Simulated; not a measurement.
We consider SnO2 (Pa-3, No. 205, 12 atoms in the cell; start mp-697; a measured phase of this formula has another space group), described by PBEsol (plane waves, PAW).

Numerical settings: plane-wave cutoff 520 eV, 8×8×8 k mesh, Fermi–Dirac smearing 0.01 eV, scalar-relativistic PAW data made under PBE.

Cell (relaxed at this level):

Space group Pa-3 (No. 205); a = b = c = 5.1123 Å, α = β = γ = 90.00°

| atom | site | symmetry | x | y | z |
|---|---|---|---|---|---|
| Sn | 4a | .-3. | 0.0000 | 0.0000 | 0.0000 |
| O | 8c | .3. | 0.3393 | 0.3393 | 0.3393 |

Question: Give the computed band gap.

Answer: 
band gap: 0.84 eV (on the SCF k mesh)

Note: the relaxation could not lower the start's symmetry, so the cell can be a saddle point above a distorted one.

Spin–orbit coupling is not included.

The computed numbers hold no vibrational or temperature effects.

It cost around 110 core-seconds (rough) of CPU time.

A start named mp-… is a Materials Project structure, which need not be a measured phase.
